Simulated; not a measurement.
Run on AlN (F-43m, 2 atoms in the cell): zone-centre phonon calculation.

Method: PBE (plane waves, PAW).

```
AlN
1.0
    0.00000     2.18399     2.18399
    2.18399     0.00000     2.18399
    2.18399     2.18399     0.00000
Al N
1 1
Direct
  0.00000   0.00000   0.00000
  0.75000   0.75000   0.75000
```

Reference input (self-consistent single point, DFT, PBE, plane waves, default PAW files): kpoints.mp_grid.grid = 9 9 9; hamiltonian.xc = pbe; hamiltonian.pseudopotentials = {kind: paw} (the program's default PAW files); scf.occupations.method = fixed. This run's input differs from it in these lines:

```diff
@@ -16,6 +16,6 @@
   occupations: { method: fixed }
-output:
-  forces: true
-  eigenvalues: true
-  stress: true
+phonons:
+  method: dfpt
+  dielectric: true
+  rigid_motions: translations
```

Log, with long lists cut:

```
SCF iter   1: F=—  HF=-924.203388 eV  |F-HF|=—  |Δ(HF+E_count)|=         —  Δρ=7.09e-4  dr2=3.15e-5  ethr=1.77e-3  ⟨swp⟩=4.7  Hψ=6602  notcnv=0  defer=44
all-band conjugate gradients solve this SCF's bands
preconditioner: auto → none
SCF iter   2: F=—  HF=-924.203498 eV  |F-HF|=—  |Δ(HF+E_count)|=   1.10e-4  Δρ=3.40e-4  dr2=7.27e-6  ethr=3.94e-7  ⟨swp⟩=2.0  Hψ=2750  notcnv=0  defer=248
SCF iter   3: F=—  HF=-924.203534 eV  |F-HF|=—  |Δ(HF+E_count)|=   3.65e-5  Δρ=1.55e-4  dr2=3.69e-6  ethr=9.09e-8  ⟨swp⟩=2.0  Hψ=1500  notcnv=0  defer=44
SCF iter   4: F=—  HF=-924.203534 eV  |F-HF|=—  |Δ(HF+E_count)|=   5.45e-9  Δρ=1.65e-5  dr2=1.59e-8  ethr=4.61e-8  ⟨swp⟩=2.6  Hψ=1455  notcnv=0  defer=1
SCF iter   5: F=—  HF=-924.203533 eV  |F-HF|=—  |Δ(HF+E_count)|=   1.11e-6  Δρ=3.58e-6  dr2=7.84e-10  ethr=1.99e-10  ⟨swp⟩=2.1  Hψ=1421  notcnv=0
SCF iter   6: F=-924.203533 eV  HF=-924.203533 eV  |F-HF|=4.66e-12  |Δ(HF+E_count)|=   2.10e-9  Δρ=2.24e-7  dr2=4.34e-12  ethr=1.25e-12  ⟨swp⟩=6.0  Hψ=4057  notcnv=0
SCF 1 converged in 6 iterations: F = -924.203533 eV  dr2 = 4.34e-12
DFPT response loops at Γ: preconditioner auto → none (the input reference at scf.mixing.eps_inf says where Resta's filter doesn't serve); β = 0.50 …
── the response to a field inside a basis, on 10×10×10 k-points: an SCF that follows is theirs, and a resumed run solves both again ──
Crystal: 2 atoms, lattice volume = 20.835 Å³
Bands: 5, of which v1, the nominal top of the filled ones, is band 4 counted from 1 (3 counted from 0)
k-points: 110 of 1000 (irreducible under 6 space group operations, time reversal used)
Initial density: handed on by an earlier stage of this run
Initial wavefunctions: pseudopotential atomic-orbital guess (no wavefunctions were taken with the density)
Eigensolver: Dense (110 Hₖ)
   [... lines left out ...]
Free energy (F): -924.203533 eV
Fermi energy:    6.970683 eV
   [... lines left out ...]
        891.31      1            16.2236
  optical modes at Γ + LO–TO along q̂ = [0.0000, 1.0000, 0.0000]:
      ω (cm⁻¹)  modes    IR ((D/Å)²/amu)
        657.04      2            32.4472
        891.31      1            16.2236
  optical modes at Γ + LO–TO along q̂ = [0.0000, 0.0000, 1.0000]:
      ω (cm⁻¹)  modes    IR ((D/Å)²/amu)
        657.04      2            32.4472
        891.31      1            16.2236
```

The run took 10 SCF iterations in all, over two SCFs: 6 for the ground state, the rest for the field response on its own k-points. 

Summary of the result:
| Property | Result |
|---|---|
| Free energy E − TS (on the zero of these files) | -924.2035 eV |
| Top of the valence band (on the code's own zero) | 6.97 eV |
| Gap on the 9×9×9 k-point mesh (it misses X, where zincblende AlN has its conduction-band minimum, so the full PBE gap is smaller) | 3.51 eV |
| Zone-centre frequencies (cm⁻¹; negative means imaginary) | 0, 0, 0, 657, 657, 657 |
| ε∞, solved in a basis on 10×10×10 k-points and summed on 14×14×14 (xx, yy, zz) | 4.58, 4.58, 4.58 |
| Born charges, solved in the same way (mean of the diagonal, e) | Al 2.55, N -2.55 |

The starting cell comes from a database of computed structures (which also holds hypothetical and non-ambient phases and stackings), without a prior relaxation at this level. The frequencies listed for the zone centre hold no LO-TO term.

Keys are those of the program.
